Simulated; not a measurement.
Mg2Ge under a change: uniaxial strain ε_zz = +1.00 %

Consider Mg2Ge in the anti-fluorite structure (space group Fm-3m, No. 225; a = 6.421 Å). Axes: x, y, z lie along the cube axes.

Perturbation: uniaxial strain ε_zz = +1.00 %, all other strain components held at zero; the atoms relax in the strained cell.

Level of theory: PBE, PAW, cutoff 420 eV, without spin-orbit coupling. k-mesh 9×9×9 (Γ-centred); smearing 0.05 eV (Fermi–Dirac).

The volume per atom grows by 0.22 Å³ to 22.28 Å³ and the space group changes from Fm-3m (No. 225) to I4/mmm (No. 139). The shortest interatomic distance increases by 0.0093 Å, from 2.780 Å to 2.790 Å and the energy goes up by 0.7 meV/atom. The pressure (mean of the normal stresses, compression positive) goes from zero to -0.48 GPa and the band gap drops by 0.02 eV (0.17 eV → 0.15 eV). The gap character is indirect, Γ → X and the smallest direct gap shrinks by 0.07 eV, from 0.95 eV to 0.88 eV. The electron mass stays 0.55 mₑ along k, 0.19 mₑ across (at X) and the valence-band top at Γ (three highest levels, from the VBM) becomes 0.00, 0.00, -0.04 eV (base: 0.00, 0.00, 0.00 eV). The valley order (the lowest conduction-band minima on the path, energy above the VBM, named in the base's zone) changes from X along ⟨100⟩ 0.17 eV; L along ⟨111⟩ 0.94 eV; Γ 0.95 eV to X along [100] 0.15 eV; X along [001] 0.19 eV; Γ 0.88 eV; L along [1-11] 0.88 eV and the stress (xx, yy, zz, yz, xz, xy; compression positive) is (-0.20, -0.20, -1.05, 0.00, 0.00, 0.00) GPa.

Masses are band curvatures over ±0.01 Å⁻¹ around the edge. Along k means along the line from Γ to the band edge. Stability against distortions was not tested. The zero or small gap of Mg2Ge can change with the level of theory. k-point labels follow each cell's own Brillouin zone.
